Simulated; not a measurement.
A periodic model of amorphous Si$_{14}$Zr$_{8}$O$_{44}$:

```
CELL_PARAMETERS angstrom
      9.80082     0.01668     0.02414
      0.01668     9.79891     0.11114
      0.02414     0.11114     9.60093
ATOMIC_POSITIONS crystal
  Si 0.33241 0.34148 0.94285
  Si 0.97002 0.87371 0.33993
  Si 0.02329 0.13993 0.94906
  Si 0.95598 0.69664 0.08189
  Si 0.12749 0.73044 0.79875
  Si 0.19783 0.09345 0.41073
  Si 0.63523 0.15189 0.46807
  Si 0.83951 0.37170 0.45146
  Si 0.58291 0.52750 0.86095
  Si 0.68065 0.96756 0.24656
  Si 0.31564 0.65225 0.29013
  Si 0.63360 0.91350 0.69080
  Si 0.41561 0.77882 0.86015
  Si 0.72694 0.07203 0.95669
  Zr 0.25320 0.90562 0.14978
  Zr 0.25092 0.04929 0.77377
  Zr 0.79936 0.39404 0.07887
  Zr 0.85527 0.63670 0.59574
  Zr 0.13265 0.39518 0.68344
  Zr 0.11348 0.37173 0.20960
  Zr 0.59847 0.67814 0.15950
  Zr 0.48781 0.46153 0.52223
  O  0.26206 0.09375 0.56815
  O  0.14723 0.04057 0.00267
  O  0.27831 0.31759 0.10131
  O  0.47502 0.42864 0.94106
  O  0.78189 0.22340 0.50425
  O  0.72988 0.50006 0.48416
  O  0.20710 0.42818 0.86621
  O  0.28786 0.68089 0.82267
  O  0.20308 0.53338 0.28638
  O  0.84093 0.96446 0.28905
  O  0.45869 0.59452 0.35995
  O  0.97918 0.53222 0.10308
  O  0.37543 0.71012 0.13501
  O  0.04605 0.61463 0.70553
  O  0.35864 0.20489 0.85173
  O  0.13686 0.24576 0.37599
  O  0.62589 0.00559 0.54952
  O  0.52110 0.26615 0.50173
  O  0.65928 0.02237 0.81276
  O  0.54520 0.68539 0.92713
  O  0.65219 0.48780 0.18193
  O  0.36086 0.90832 0.94899
  O  0.70913 0.22931 0.00099
  O  0.95553 0.42551 0.56225
  O  0.79419 0.72462 0.09370
  O  0.07986 0.18945 0.78825
  O  0.65766 0.97380 0.07770
  O  0.92716 0.74532 0.44249
  O  0.62157 0.11160 0.30484
  O  0.07060 0.98274 0.40742
  O  0.03508 0.80694 0.19215
  O  0.99064 0.26996 0.04746
  O  0.89009 0.04292 0.93710
  O  0.04274 0.74220 0.94396
  O  0.29314 0.43758 0.57705
  O  0.55346 0.54179 0.69657
  O  0.74220 0.49801 0.89382
  O  0.74233 0.78641 0.67701
  O  0.60815 0.82686 0.29854
  O  0.88966 0.36391 0.29092
  O  0.47709 0.85296 0.71727
  O  0.29568 0.05317 0.27580
  O  0.25511 0.79537 0.33996
  O  0.13719 0.88168 0.73137
```

Methods: PBE, scalar-relativistic without spin-orbit coupling; r2SCAN, scalar-relativistic without spin-orbit coupling; HSE06, scalar-relativistic without spin-orbit coupling. Neutral PBE cell, which sets geometry, pressure and energy: sampling: a 2×2×2 Γ-centred mesh; Fermi-Dirac width 0.02 eV; no spin polarisation. Exact exchange is cut at the faces of this 10 Å cell, which leaves hybrid gaps a finite-size error.

A CHGNet melt-quench gave the starting glass, which DFT then relaxed. O atoms were pushed apart under 1.9 Å during the dynamics, to hinder bonds among them. The hot cell started wider than the set density and was brought back towards it in steps. It is the lowest in DFT energy of 2 quenches. It is a model cell: composition and starting density were chosen by hand, and all elements were melted together. No dispersion term was used. Its density started from a set value of 3.32 and ended at 3.29 g/cm³. The simulated quench (nominally 310 K/ps over its main leg) is rapid and tends to freeze in more defects than a deposited or slowly cooled glass has. A cell of this size samples the disorder only roughly. Volume and shape were free in the relaxation.

Give the pressure, the energy against reference phases and the spacing of the highest filled and lowest empty levels.


| Property | Result |
|---|---|
| Pressure on a 2×2×2 Γ-centred mesh | 0.03 GPa |
| Largest force and stress component on that mesh (the relaxation ran on the zone centre alone) | 0.04 eV/Å and 0.1 GPa |
| Energy relative to ZrSiO4 (I4_1/amd) + alpha cristobalite (lowest mix at this level among the phases computed, not always the ambient ones) | 0.160 eV/atom |
| Gap between localised states on a 2×2×2 Γ-centred mesh (PBE) | 3.94 eV |
| Gap between localised states at the zone centre (PBE) | 3.95 eV |
| Gap between localised states at the zone centre (r2SCAN) | 4.42 eV |
| Gap between localised states at the zone centre (HSE06) | 5.59 eV |
| Distance between the nearest levels spread over more than a fifth of the atoms or a third of the atoms of their main element (six at least) (PBE, zone centre) | 4.45 eV |

At PBE and the zone centre, how localised are the states just below and above the Fermi level (participation number: the atoms over which a state spreads)?

The highest filled state is spread over 4.5 atoms' worth, largest on O65, with weights by element (charge in smoothed Voronoi cells) O 0.96, Si 0.02, Zr 0.02. The lowest empty state is spread over 5.1 atoms' worth, largest on Zr18, with weights by element (charge in smoothed Voronoi cells) Zr 0.69, O 0.29, Si 0.02.

At PBE the levels at both edges of the gap are localised (band-tail or defect states), and the nearest spread-out levels lie 4.5 eV apart at the zone centre.

Bonds are counted up to Si-Si 2.60 Å, Si-Zr 2.93 Å, Si-O 1.92 Å, Zr-Zr 3.41 Å, Zr-O 2.64 Å, O-O 1.58 Å. Two cations that share two anions don't count as bonded, nor two that share one unless they lie closer than Si-Si 2.38 Å, Si-Zr 2.85 Å, Zr-Zr 3.32 Å.
